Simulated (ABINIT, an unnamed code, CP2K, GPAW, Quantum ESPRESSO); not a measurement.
One structure in several programs: YAlSi (Cmcm, 6 atoms in the cell)

Self-consistent single point.

```
YAlSi
1.0
    1.99012    -5.16931     0.00000
    1.99012     5.16931     0.00000
    0.00000     0.00000     5.70503
Y Al Si
2 2 2
Direct
  0.30520   0.69480   0.25000
  0.69480   0.30520   0.75000
  0.00000   0.00000   0.50000
  0.00000   0.00000   0.00000
  0.40169   0.59831   0.75000
  0.59831   0.40169   0.25000
```

Shared settings, as the unnamed code writes them: kpoints.mp_grid.grid = 6 6 4; scf.occupations.method = fermi_dirac; scf.occupations.width = 0.0073 Ry. Potentials and cutoffs stand in the table.

```
code                                                                                             model  pressure (GPa)  largest force (eV/Å)       cutoff
----------------  ------------------------------------------------------------------------------------  --------------  --------------------  -----------
unnamed                                                    LDA (PW92), default PAW files made with PBE           -4.08                 0.122      default
ABINIT                 LDA (PW92), norm-conserving pseudopotentials (PseudoDojo nc-sr-04 LDA standard)           -4.22                 0.113        36 Ha
GPAW                                     LDA (Perdew-Wang 92), GPAW PAW datasets LDA (gpaw-data 1.0.1)           -4.07                 0.136       550 eV
Quantum ESPRESSO                                        LDA (PZ), PSlibrary PAW (LDA) pseudopotentials               –                     –        50 Ry
CP2K              LDA (Pade form), GPW, DZVP-MOLOPT-SR-GTH basis, GTH-PADE potentials (GTH_POTENTIALS)           -4.54                 0.151  grid 500 Ry
```

Size of the force on each atom (eV/Å): Sizes of forces hide their directions.

```json
[
 {"code": "unnamed code", "Y1": "0.009", "Y2": "0.009", "Al3": "0.000", "Al4": "0.000", "Si5": "0.122", "Si6": "0.122"},
 {"code": "ABINIT", "Y1": "0.006", "Y2": "0.006", "Al3": "0.000", "Al4": "0.000", "Si5": "0.113", "Si6": "0.113"},
 {"code": "GPAW", "Y1": "0.009", "Y2": "0.009", "Al3": "0.000", "Al4": "0.000", "Si5": "0.136", "Si6": "0.136"},
 {"code": "CP2K", "Y1": "0.006", "Y2": "0.006", "Al3": "0.000", "Al4": "0.000", "Si5": "0.151", "Si6": "0.151"}
]
```

A dash marks a value that a program does not give, or that is left out as unsure.

The spread over the programs that give each value: largest force within 0.038 eV/Å.

CP2K uses small atom-centred bases, whose incompleteness enters pressures, forces and empty levels differently from a plane-wave cutoff. The unnamed code's pressure is given at a fixed set of plane waves, as the other plane-wave codes print theirs; with its correction for the finite basis it is -4.05 GPa. The same LDA comes in different parametrisations, which differ slightly. The Quantum ESPRESSO run ended on an unphysical electronic solution, with a pressure of about a million GPa in size, so its values are left out.

The starting cell comes from a database of computed structures (which also holds hypothetical and non-ambient phases and stackings), without a prior relaxation at this level.

Keys are those of the unnamed code.
